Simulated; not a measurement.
## Pulling apart hcp Zr on a (0001) plane

A periodic column of 6 atoms of hcp Zr on a (0001) plane, 15.5 Å high with a cross-section of 9.05 Å², is opened rigidly by δ between two planes (Zr and Zr) that lie 2.59 Å apart in the crystal; no atom relaxes. E is the energy per area over the closed crystal. It reaches 3.27 J/m² at δ = 3.5 Å and 3.388 J/m² at 7 Å, which is taken as W, the work of separation into unrelaxed faces. Rose's binding relation, made for metals, has E = W·[1 - (1 + t)·exp(-t)] with t = δ/λ, so each row gives a t, and t should be a line through zero in δ. At large t a small error in W moves t much: 1 % in W is about 0.05 at t = 3. Level of theory: PBE (plane waves to 420 eV, PAW). All rows share a 15×15×3 k mesh and Fermi-Dirac smearing of 0.1 eV (energies taken to zero smearing), without spin polarisation or spin-orbit coupling.

```
δ (Å)     t  E (J/m²)
-----  ----  --------
0.30   0.36     0.173
0.45   0.55     0.353
0.60   0.74     0.573
0.80   1.00     0.900
1.00   1.28     1.240
1.70      ?         ?
```

Q: Fit t against δ with a straight line, and predict the withheld value at δ = 1.70.

A: With u = δ - 0.63, the rows have u = -0.33000, -0.18000, -0.03000, 0.17000, 0.37000. Means: u 0, t 0.786. About the means, the sum of products is 0.40360 and the sum of squares of u is 0.30800; the slope is their ratio. Least squares gives t = 0.786 + 1.310·u. Residuals (row less fit): 0.006, 0.000, -0.007, -0.009, 0.009; standard error 0.009 (degrees of freedom: 3). The slope gives λ = 0.76 Å, and the line's value at δ = 0 is -0.04, where the relation has zero. The relation's largest opening stress is W/(e·λ) = 3.388/(2.718 × 0.76) × 10 = 16 GPa; the steepest step between computed openings has 17 GPa. At the withheld row, u = 1.07000, so t = 0.786 + 1.310 × 1.07000 = 2.188. The calculation gives 2.30, 0.112 above the prediction (5.8 % of the range of t in the table). The row lies outside the fitted rows, so this is an extrapolation.

 Openings of 0.15, 1.3, 2.2 and 2.8 Å were run too and aren't shown. Only series are tabulated where E rises all the way to W of 0.6 J/m² or more and the shown t lie near a line through zero, so the table doesn't show how often the relation holds.

In energy, the predicted t means E = 3.388 × [1 - (1 + 2.19)·exp(-2.19)] = 2.18 J/m², against 2.27 J/m² from the run.

Each row is one calculation, so residuals can be the form's limits or numerical noise.
